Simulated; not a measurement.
**SiO2, pressure series**

Base system: SiO₂ (space group P3_221, No. 154; a = 4.866 Å, c = 5.365 Å).

Cell and atoms are relaxed at each pressure.

Computed with LDA/PAW, no SOC.

Candidates:
(a) pressure −2 GPa
(b) pressure −1 GPa
(c) pressure 4.5 GPa
(d) pressure 0.9 GPa
(e) pressure 30 GPa

For the base:

| Item | Result |
|---|---|
| Smallest direct gap | 6.12 eV |

**Question.** Order them by smallest direct gap, lowest first.

**Answer.** (a) pressure −2 GPa (5.95 eV), (b) pressure −1 GPa (6.05 eV), (d) pressure 0.9 GPa (6.17 eV), (c) pressure 4.5 GPa (6.34 eV), (e) pressure 30 GPa (7.15 eV)

Load acts through the strain it causes; cell and atoms are relaxed under it. No phonon test of stability was made. No other phases were tried under pressure.
